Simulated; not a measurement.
In3GaSbAs3 (model structure, Pmm2, No. 25, 8 atoms in the cell), treated with HSE06 (PAW).

Settings: plane-wave cutoff 460 eV, 6×6×2 k mesh (along the axes of the cell as run), Fermi–Dirac smearing 0.05 eV, scalar-relativistic PAW data made under PBE.

Cell (relaxed with PBEsol):

```cif
data_As3GaIn3Sb
_chemical_formula_sum 'In3 As3 Ga1 Sb1'
_space_group_name_H-M_alt 'P 1'
_space_group_IT_number 1
_cell_length_a 4.31155
_cell_length_b 4.29335
_cell_length_c 12.22014
_cell_angle_alpha 90.000
_cell_angle_beta 90.000
_cell_angle_gamma 90.000
loop_
_space_group_symop_operation_xyz
  'x, y, z'
loop_
_atom_site_label
_atom_site_type_symbol
_atom_site_fract_x
_atom_site_fract_y
_atom_site_fract_z
_atom_site_occupancy
In1 In 0.00000 0.00000 0.00433 1
As1 As 0.50000 0.00000 0.12848 1
In2 In 0.50000 0.50000 0.25381 1
As2 As 0.00000 0.50000 0.37789 1
In3 In 0.00000 0.00000 0.50291 1
As3 As 0.50000 0.00000 0.62812 1
Ga1 Ga 0.50000 0.50000 0.73657 1
Sb1 Sb 0.00000 0.50000 0.86045 1
```

Question: Give the computed band gap.

Answer: 
* **band gap**: 0.22 eV (on the SCF k mesh)

Note: PBE has no gap here, and a hybrid on a coarse mesh can open a false one; the relaxation could raise the start's symmetry but not lower it, so the cell can be a saddle point; cell and atoms aren't relaxed at this level (largest force component 0.03 eV/Å, pressure 0.7 GPa).

Spin–orbit coupling is not included; it can close the smallest gap of 0.22 eV.

The result took about 21 core-minutes (a rough figure).

A model structure was made by putting elements into a prototype or built by hand; it is no filed structure, need not be a known phase, and can be a saddle point held by its symmetry.

The program is an electronic-structure code.
